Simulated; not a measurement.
Structure of liquid or glassy (it is in mid-quench) Si$_{56}$O$_{56}$C$_{28}$ (periodic cell): The frame is taken from the quench, at a set temperature of 1485 K (mean kinetic temperature of the ramp that ends there 1712 K), run with the CHGNet potential and a short-range wall. O atoms were pushed apart under 1.9 Å during the dynamics, to hinder bonds among them. The volume is set by the preparation, not predicted. It is a model cell: composition and starting density were chosen by hand, and all elements were melted together. Levels lie close to the Fermi energy in this frame, and no moments were tried. The stretch lasted under a few ps.

```yaml
crystal:
  lattice:
    - [12.58646, 0.00000, 0.00000]
    - [0.00000, 12.58646, 0.00000]
    - [0.00000, 0.00000, 12.58646]
  atoms:
    - { symbol: Si, position: [0.50196, 0.89437, 0.18715] }
    - { symbol: Si, position: [0.04932, 0.27204, 0.22523] }
    - { symbol: Si, position: [0.08420, 0.12859, 0.91129] }
    - { symbol: Si, position: [0.36385, 0.74403, 0.25183] }
    - { symbol: Si, position: [0.58119, 0.64290, 0.66263] }
    - { symbol: Si, position: [0.67936, 0.21664, 0.88338] }
    - { symbol: Si, position: [0.55175, 0.39549, 0.23402] }
    - { symbol: Si, position: [0.96275, 0.93378, 0.02402] }
    - { symbol: Si, position: [0.49286, 0.94068, 0.75848] }
    - { symbol: Si, position: [0.42890, 0.04569, 0.55090] }
    - { symbol: Si, position: [0.14770, 0.11267, 0.34727] }
    - { symbol: Si, position: [0.46287, 0.33371, 0.75294] }
    - { symbol: Si, position: [0.34809, 0.60471, 0.04827] }
    - { symbol: Si, position: [0.04416, 0.29884, 0.97829] }
    - { symbol: Si, position: [0.61895, 0.50227, 0.49677] }
    - { symbol: Si, position: [0.68167, 0.16370, 0.30663] }
    - { symbol: Si, position: [0.20101, 0.90629, 0.08109] }
    - { symbol: Si, position: [0.13842, 0.85304, 0.35091] }
    - { symbol: Si, position: [0.50810, 0.14695, 0.97586] }
    - { symbol: Si, position: [0.96782, 0.64393, 0.32322] }
    - { symbol: Si, position: [0.20747, 0.50773, 0.58148] }
    - { symbol: Si, position: [0.38873, 0.44536, 0.40701] }
    - { symbol: Si, position: [0.26451, 0.86636, 0.55292] }
    - { symbol: Si, position: [0.54802, 0.72459, 0.21925] }
    - { symbol: Si, position: [0.38128, 0.17316, 0.70346] }
    - { symbol: Si, position: [0.91897, 0.47850, 0.85144] }
    - { symbol: Si, position: [0.21929, 0.40112, 0.79361] }
    - { symbol: Si, position: [0.67102, 0.02684, 0.50039] }
    - { symbol: Si, position: [0.76290, 0.87774, 0.31917] }
    - { symbol: Si, position: [0.17700, 0.60425, 0.39821] }
    - { symbol: Si, position: [0.33844, 0.78122, 0.89641] }
    - { symbol: Si, position: [0.85960, 0.28393, 0.03253] }
    - { symbol: Si, position: [0.87121, 0.65814, 0.97233] }
    - { symbol: Si, position: [0.38418, 0.39594, 0.95155] }
    - { symbol: Si, position: [0.57283, 0.15483, 0.63978] }
    - { symbol: Si, position: [0.89321, 0.43641, 0.22612] }
    - { symbol: Si, position: [0.79903, 0.35878, 0.42308] }
    - { symbol: Si, position: [0.96480, 0.99742, 0.70260] }
    - { symbol: Si, position: [0.13391, 0.04033, 0.65728] }
    - { symbol: Si, position: [0.28609, 0.28414, 0.23355] }
    - { symbol: Si, position: [0.34867, 0.66641, 0.64498] }
    - { symbol: Si, position: [0.88946, 0.07453, 0.84308] }
    - { symbol: Si, position: [0.78984, 0.69398, 0.48507] }
    - { symbol: Si, position: [0.91031, 0.12666, 0.19382] }
    - { symbol: Si, position: [0.71705, 0.67361, 0.14110] }
    - { symbol: Si, position: [0.61622, 0.86243, 0.58521] }
    - { symbol: Si, position: [0.52409, 0.62123, 0.37662] }
    - { symbol: Si, position: [0.30674, 0.16790, 0.00240] }
    - { symbol: Si, position: [0.14353, 0.27812, 0.59345] }
    - { symbol: Si, position: [0.87628, 0.85043, 0.80594] }
    - { symbol: Si, position: [0.73545, 0.98952, 0.07765] }
    - { symbol: Si, position: [0.90445, 0.27995, 0.57161] }
    - { symbol: Si, position: [0.09982, 0.63931, 0.95170] }
    - { symbol: Si, position: [0.67895, 0.93361, 0.90830] }
    - { symbol: Si, position: [0.81905, 0.62558, 0.71674] }
    - { symbol: Si, position: [0.87175, 0.24807, 0.78535] }
    - { symbol: O, position: [0.86580, 0.69326, 0.81902] }
    - { symbol: O, position: [0.91002, 0.84418, 0.93606] }
    - { symbol: O, position: [0.89252, 0.42124, 0.09455] }
    - { symbol: O, position: [0.26262, 0.40873, 0.90989] }
    - { symbol: O, position: [0.68436, 0.64273, 0.74451] }
    - { symbol: O, position: [0.74174, 0.93452, 0.58071] }
    - { symbol: O, position: [0.66903, 0.03837, 0.36206] }
    - { symbol: O, position: [0.99119, 0.64349, 0.01281] }
    - { symbol: O, position: [0.53223, 0.53023, 0.60819] }
    - { symbol: O, position: [0.16577, 0.29293, 0.73865] }
    - { symbol: O, position: [0.40454, 0.08394, 0.96208] }
    - { symbol: O, position: [0.16188, 0.15687, 0.56912] }
    - { symbol: O, position: [0.00615, 0.14959, 0.31270] }
    - { symbol: O, position: [0.00637, 0.04647, 0.97221] }
    - { symbol: O, position: [0.83882, 0.54297, 0.93013] }
    - { symbol: O, position: [0.14693, 0.73176, 0.87289] }
    - { symbol: O, position: [0.89657, 0.57356, 0.23038] }
    - { symbol: O, position: [0.17326, 0.34496, 0.23850] }
    - { symbol: O, position: [0.79364, 0.40929, 0.30649] }
    - { symbol: O, position: [0.80029, 0.17022, 0.24435] }
    - { symbol: O, position: [0.33013, 0.63914, 0.17694] }
    - { symbol: O, position: [0.88037, 0.50452, 0.72769] }
    - { symbol: O, position: [0.77548, 0.71800, 0.02635] }
    - { symbol: O, position: [0.56833, 0.93940, 0.49127] }
    - { symbol: O, position: [0.40671, 0.88639, 0.84615] }
    - { symbol: O, position: [0.67941, 0.13471, 0.56444] }
    - { symbol: O, position: [0.99523, 0.37475, 0.27914] }
    - { symbol: O, position: [0.11531, 0.10744, 0.78030] }
    - { symbol: O, position: [0.82269, 0.68861, 0.60156] }
    - { symbol: O, position: [0.15688, 0.83038, 0.47640] }
    - { symbol: O, position: [0.25079, 0.86075, 0.98051] }
    - { symbol: O, position: [0.28034, 0.52752, 0.36102] }
    - { symbol: O, position: [0.46679, 0.27254, 0.99132] }
    - { symbol: O, position: [0.35625, 0.42188, 0.74906] }
    - { symbol: O, position: [0.15748, 0.62135, 0.52205] }
    - { symbol: O, position: [0.01930, 0.31739, 0.58734] }
    - { symbol: O, position: [0.19890, 0.60818, 0.01936] }
    - { symbol: O, position: [0.81512, 0.28763, 0.66255] }
    - { symbol: O, position: [0.07456, 0.87617, 0.06533] }
    - { symbol: O, position: [0.46017, 0.66686, 0.70835] }
    - { symbol: O, position: [0.59471, 0.88312, 0.71627] }
    - { symbol: O, position: [0.36380, 0.35097, 0.32200] }
    - { symbol: O, position: [0.06864, 0.55986, 0.32758] }
    - { symbol: O, position: [0.16873, 0.39323, 0.54021] }
    - { symbol: O, position: [0.76328, 0.89476, 0.79591] }
    - { symbol: O, position: [0.38962, 0.69788, 0.97347] }
    - { symbol: O, position: [0.19767, 0.09877, 0.98962] }
    - { symbol: O, position: [0.74305, 0.46850, 0.49812] }
    - { symbol: O, position: [0.25101, 0.79857, 0.30461] }
    - { symbol: O, position: [0.34184, 0.76562, 0.55200] }
    - { symbol: O, position: [0.68994, 0.27140, 0.37760] }
    - { symbol: O, position: [0.34064, 0.54762, 0.57639] }
    - { symbol: O, position: [0.80482, 0.81844, 0.41561] }
    - { symbol: O, position: [0.16220, 0.97926, 0.32926] }
    - { symbol: O, position: [0.89307, 0.64475, 0.43097] }
    - { symbol: O, position: [0.39200, 0.96753, 0.66578] }
    - { symbol: C, position: [0.87294, 0.90743, 0.23097] }
    - { symbol: C, position: [0.65609, 0.91289, 0.19818] }
    - { symbol: C, position: [0.64854, 0.65581, 0.45775] }
    - { symbol: C, position: [0.54078, 0.46720, 0.37747] }
    - { symbol: C, position: [0.33900, 0.07779, 0.18392] }
    - { symbol: C, position: [0.61603, 0.15336, 0.17448] }
    - { symbol: C, position: [0.86950, 0.97884, 0.13265] }
    - { symbol: C, position: [0.94330, 0.82550, 0.25479] }
    - { symbol: C, position: [0.43696, 0.48940, 0.04032] }
    - { symbol: C, position: [0.23301, 0.73023, 0.80987] }
    - { symbol: C, position: [0.74366, 0.22030, 0.01259] }
    - { symbol: C, position: [0.57100, 0.03075, 0.83076] }
    - { symbol: C, position: [0.96678, 0.23508, 0.11436] }
    - { symbol: C, position: [0.70373, 0.15047, 0.10644] }
    - { symbol: C, position: [0.43398, 0.01457, 0.14225] }
    - { symbol: C, position: [0.11857, 0.49912, 0.78831] }
    - { symbol: C, position: [0.28574, 0.14275, 0.25531] }
    - { symbol: C, position: [0.67598, 0.80138, 0.22351] }
    - { symbol: C, position: [0.64291, 0.12818, 0.77632] }
    - { symbol: C, position: [0.51585, 0.51574, 0.10930] }
    - { symbol: C, position: [0.18005, 0.55048, 0.71517] }
    - { symbol: C, position: [0.58669, 0.59762, 0.12465] }
    - { symbol: C, position: [0.01908, 0.77361, 0.31338] }
    - { symbol: C, position: [0.62342, 0.72774, 0.55481] }
    - { symbol: C, position: [0.91814, 0.34068, 0.89279] }
    - { symbol: C, position: [0.05882, 0.52860, 0.87107] }
    - { symbol: C, position: [0.23530, 0.64395, 0.74432] }
    - { symbol: C, position: [0.51499, 0.09902, 0.15416] }
```

Method: PBE, scalar-relativistic without spin-orbit coupling (plane waves to 420 eV, PAW). Sampling: the zone centre alone; Fermi-Dirac width 0.1 eV; no spin polarisation. One k-point is coarse where levels lie close to the Fermi energy, as here: forces can move by some tenths of an eV/Å on a denser mesh.

Question: What static pressure (without the ions' kinetic part) does the frame have on this sampling and cutoff?

Answer: 2.04 GPa

Question: What forces act on the atoms?

Answer: 
```csv
atom,Fx,Fy,Fz
Si1,0.72,1.02,-0.59
Si2,1.59,1.69,0.97
Si3,2.96,1.18,-0.55
Si4,-1.74,0.51,1.34
Si5,-0.46,-0.05,-0.50
Si6,0.68,0.87,-0.67
Si7,0.11,0.66,0.00
Si8,1.08,-1.09,0.48
Si9,-5.40,0.44,1.33
Si10,-1.26,0.28,0.84
Si11,1.25,-0.93,-0.03
Si12,-0.73,0.96,0.61
Si13,-4.15,-0.38,1.49
Si14,0.79,0.01,-0.94
Si15,-1.17,2.20,0.65
Si16,1.06,-0.04,-0.53
Si17,-0.11,1.71,2.81
Si18,1.35,-0.32,0.07
Si19,4.52,1.33,0.14
Si20,-1.45,-3.00,-0.15
Si21,2.75,2.21,0.79
Si22,-0.47,0.95,0.22
Si23,-1.56,2.68,-0.95
Si24,0.67,-1.75,-0.73
Si25,0.73,0.48,-0.98
Si26,1.60,-0.80,1.56
Si27,1.67,-1.74,-3.91
Si28,1.32,-3.03,-0.60
Si29,-2.92,0.16,-4.89
Si30,0.54,-1.54,-4.03
Si31,-1.41,6.40,-0.68
Si32,1.77,5.53,-0.53
Si33,0.54,-0.19,-2.65
Si34,3.24,-3.25,0.55
Si35,-0.67,0.05,2.80
Si36,0.37,2.40,-1.96
Si37,-2.97,-0.23,1.39
Si38,-1.62,-1.50,-0.60
Si39,1.64,1.09,0.53
Si40,1.51,0.86,0.01
Si41,-0.23,-1.79,-0.88
Si42,-2.04,0.94,0.39
Si43,-2.74,2.11,-5.37
Si44,0.45,-1.62,-0.39
Si45,-0.76,-0.30,-0.04
Si46,3.50,-1.04,1.17
Si47,0.34,1.04,-0.51
Si48,-0.36,0.05,1.11
Si49,-0.74,1.45,4.36
Si50,3.80,-1.50,-0.33
Si51,-2.45,1.07,1.66
Si52,-3.08,-2.39,-2.51
Si53,1.48,-1.24,-1.97
Si54,-0.34,0.92,-2.13
Si55,-2.40,-0.38,-0.04
Si56,-1.58,0.12,1.27
O57,1.03,3.00,0.33
O58,0.98,0.99,0.95
O59,-1.87,-1.48,1.33
O60,0.19,-0.35,3.99
O61,0.88,-1.74,-0.02
O62,-2.75,1.61,-2.18
O63,1.40,2.31,2.56
O64,-2.23,2.73,2.54
O65,4.19,-1.84,-1.89
O66,1.24,0.55,-2.51
O67,-5.14,-1.21,-1.25
O68,-0.22,-1.93,0.42
O69,-0.05,0.28,-2.85
O70,-1.03,-1.71,-0.10
O71,-1.12,-0.67,0.35
O72,-3.07,1.63,0.89
O73,0.88,0.19,0.95
O74,-1.92,-1.97,-0.67
O75,1.06,0.92,-1.83
O76,0.83,-0.05,1.71
O77,0.50,0.73,-1.05
O78,-1.42,1.97,-0.68
O79,-0.79,0.06,1.12
O80,-1.24,0.56,0.32
O81,0.60,-2.48,0.27
O82,0.23,1.65,-0.88
O83,-1.71,0.56,1.00
O84,0.42,-1.25,0.43
O85,2.42,-1.02,5.88
O86,0.41,0.37,1.65
O87,3.69,-2.57,-3.87
O88,-0.43,0.66,1.48
O89,-0.93,1.53,-0.59
O90,-0.85,-1.28,-0.72
O91,-0.56,-1.86,0.49
O92,0.91,0.18,0.84
O93,4.26,-0.89,2.01
O94,0.62,0.51,1.95
O95,-2.23,0.30,-0.03
O96,0.29,1.54,1.55
O97,-0.08,-2.91,-3.70
O98,-0.20,-1.90,-1.77
O99,2.21,1.17,2.04
O100,2.55,0.61,-1.20
O101,-3.41,0.79,1.57
O102,1.75,0.20,0.07
O103,-1.71,-0.43,-1.57
O104,0.85,-3.04,-0.25
O105,0.51,-1.55,-0.90
O106,0.67,-2.06,1.53
O107,0.43,-0.32,1.85
O108,-1.89,0.32,-0.43
O109,0.33,-2.05,4.51
O110,-1.77,0.53,-0.03
O111,1.77,-1.48,-1.55
O112,2.59,-0.47,0.32
C113,3.11,-1.84,-0.49
C114,-0.68,1.80,-2.21
C115,-0.18,-0.27,1.34
C116,-1.90,0.68,-0.64
C117,0.94,-0.34,0.25
C118,-4.45,-1.76,1.59
C119,2.33,-0.34,0.86
C120,0.24,2.88,0.62
C121,-3.02,0.54,-0.66
C122,-0.54,-2.18,0.20
C123,-2.50,-2.63,3.06
C124,3.53,3.63,2.30
C125,1.42,-2.12,-0.26
C126,0.45,-0.62,-5.48
C127,-0.45,4.07,3.75
C128,-1.85,-0.46,-0.48
C129,0.44,-1.80,-2.00
C130,1.02,-3.07,0.84
C131,-3.00,-2.30,0.51
C132,3.16,-0.44,1.37
C133,0.06,0.68,0.58
C134,0.01,1.38,1.04
C135,-1.42,2.78,-2.59
C136,-0.95,-0.66,-0.58
C137,-0.29,-1.64,0.15
C138,-1.53,-0.13,0.10
C139,3.03,2.39,-3.27
C140,1.75,0.60,-2.14
```
(forces in eV/Å)
